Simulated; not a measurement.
Consider this model of amorphous gallium oxide (Ga$_{20}$O$_{30}$).

```
CELL_PARAMETERS angstrom
      8.66891     0.02127    -0.05320
      0.02127     8.79308     0.03250
     -0.05320     0.03250     8.77527
ATOMIC_POSITIONS crystal
  Ga 0.53082 0.78946 0.54397
  Ga 0.38007 0.14349 0.02673
  Ga 0.80851 0.39794 0.82243
  Ga 0.79268 0.68987 0.04954
  Ga 0.39380 0.12556 0.39928
  Ga 0.32560 0.83802 0.22652
  Ga 0.49302 0.84817 0.87652
  Ga 0.95501 0.86417 0.31321
  Ga 0.59905 0.37518 0.47401
  Ga 0.15173 0.34467 0.91841
  Ga 0.86438 0.81242 0.73667
  Ga 0.14160 0.32526 0.59169
  Ga 0.74086 0.04276 0.02116
  Ga 0.85512 0.36730 0.17764
  Ga 0.76079 0.09292 0.41284
  Ga 0.48600 0.52600 0.08369
  Ga 0.11765 0.93554 0.91386
  Ga 0.46328 0.50258 0.72759
  Ga 0.19751 0.91609 0.57591
  Ga 0.22765 0.44838 0.27042
  O  0.34713 0.61931 0.21421
  O  0.49060 0.62218 0.89413
  O  0.22195 0.12688 0.53803
  O  0.35886 0.35717 0.04293
  O  0.31598 0.06669 0.21084
  O  0.16264 0.84599 0.37781
  O  0.78724 0.31265 0.37348
  O  0.63704 0.37316 0.70013
  O  0.48602 0.89345 0.36937
  O  0.83939 0.03865 0.22160
  O  0.85162 0.61040 0.85745
  O  0.69376 0.52110 0.14762
  O  0.27360 0.41127 0.74096
  O  0.64078 0.83730 0.04981
  O  0.58169 0.14839 0.50579
  O  0.29393 0.85117 0.00512
  O  0.06429 0.39780 0.11379
  O  0.99612 0.32418 0.75427
  O  0.09330 0.44002 0.42756
  O  0.86896 0.92630 0.50007
  O  0.07805 0.82955 0.72534
  O  0.90071 0.94213 0.91540
  O  0.19639 0.13266 0.90993
  O  0.54292 0.07082 0.91894
  O  0.78875 0.26521 0.99873
  O  0.51475 0.57746 0.53085
  O  0.40942 0.34021 0.35776
  O  0.95836 0.71533 0.17556
  O  0.37407 0.84829 0.67917
  O  0.65860 0.83312 0.70936
```

Methods: PBE, scalar-relativistic without spin-orbit coupling; r2SCAN, scalar-relativistic without spin-orbit coupling; HSE06, scalar-relativistic without spin-orbit coupling. Neutral PBE cell, which sets geometry, pressure and energy: sampling: a 2×2×2 Γ-centred mesh; Fermi-Dirac width 0.02 eV; no spin polarisation. Exact exchange is cut at the faces of this 9 Å cell, which leaves hybrid gaps a finite-size error.

Preparation: random packing, a CHGNet melt and quench, and a DFT relaxation. O atoms were pushed apart during the dynamics, to hinder bonds among them. The hot cell started wider than the set density and was brought back towards it in steps. It is the lowest in DFT energy of 2 quenches. It is a model cell: composition and starting density were chosen by hand, and all elements were melted together. No dispersion term was used. The simulated quench is rapid and tends to freeze in more defects than a deposited or slowly cooled glass has. Values belong to this one cell and scatter from quench to quench. Volume and shape were free in the relaxation.

### Question
Give the pressure, the energy against reference phases and the spacing of the highest filled and lowest empty levels.

### Answer

```json
{
 "Pressure on a 2×2×2 Γ-centred mesh": "0.01 GPa",
 "Largest force and stress component on that mesh (the relaxation ran on one k-point at (1/4, 1/4, 1/4))": "0.02 eV/Å and 0.1 GPa",
 "Energy relative to beta Ga2O3 (lowest mix at this level among the phases computed, not always the ambient ones)": "0.156 eV/atom",
 "Level gap on a 2×2×2 Γ-centred mesh (PBE)": "1.80 eV",
 "Level gap at the zone centre (PBE)": "1.84 eV",
 "Level gap at the zone centre (r2SCAN)": "2.35 eV",
 "Level gap at the zone centre (HSE06)": "3.53 eV",
 "Distance between the nearest levels spread over more than a fifth of the atoms or a third of the atoms of their main element (six at least) (PBE, zone centre)": "1.89 eV"
}
```

### Question
At PBE and the zone centre, how localised are the states just below and above the Fermi level (participation number: the atoms over which a state spreads)?

### Answer
The highest filled state is spread over 3.1 atoms' worth, largest on O39, with weights by element (charge in smoothed Voronoi cells) O 0.94, Ga 0.06. The lowest empty state is spread over 46.7 atoms' worth, largest on Ga14, with weights by element (charge in smoothed Voronoi cells) O 0.53, Ga 0.47.

At PBE the levels at the filled edge of the gap are localised (band-tail or defect states).

Cut-offs for bonds: Ga-Ga 2.68 Å, Ga-O 2.48 Å, O-O 1.58 Å. Two cations that share two anions don't count as bonded, nor two that share one unless they lie closer than Ga-Ga 2.61 Å.

Added carriers, by the program with PBE, scalar-relativistic without spin-orbit coupling on one k-point at (1/4, 1/4, 1/4). Charged cells keep the cell fixed and stand in a uniform background, with no image correction, at a width of 0.01 eV; where the count is odd the moment is locked at 1 μB, unless the neutral cell bore moments. Each starts from the undistorted neutral geometry alone. PBE's self-interaction favours spread-out carriers, so it can miss traps that a hybrid finds.

### Question
What happens at PBE when the cell takes an extra electron and the atoms relax?

### Answer
Relaxation lowers the charged cell by 0.03 eV. The largest moves are O48 0.08 Å, O39 0.07 Å, O40 0.06 Å, Ga11 0.05 Å. The level that holds the added charge spreads over 45.0 atoms' worth, most on Ga14 (weight 0.04): a carrier spread over the cell. No bond crosses its cut-off with a change of over 0.15 Å (metal-metal contacts aside). Made neutral again at that geometry, the cell lies +0.03 eV from the neutral start.

### Question
What happens at PBE when the cell takes a hole and the atoms relax?

### Answer
Relaxation lowers the charged cell by 0.06 eV. The largest moves are O48 0.10 Å, Ga11 0.05 Å, Ga20 0.04 Å, Ga4 0.04 Å. The level that was emptied spreads over 14.9 atoms' worth, most on O39 (weight 0.12): a carrier spread over the cell. No bond crosses its cut-off with a change of over 0.15 Å (metal-metal contacts aside). Made neutral again at that geometry, the cell lies +0.07 eV from the neutral start.
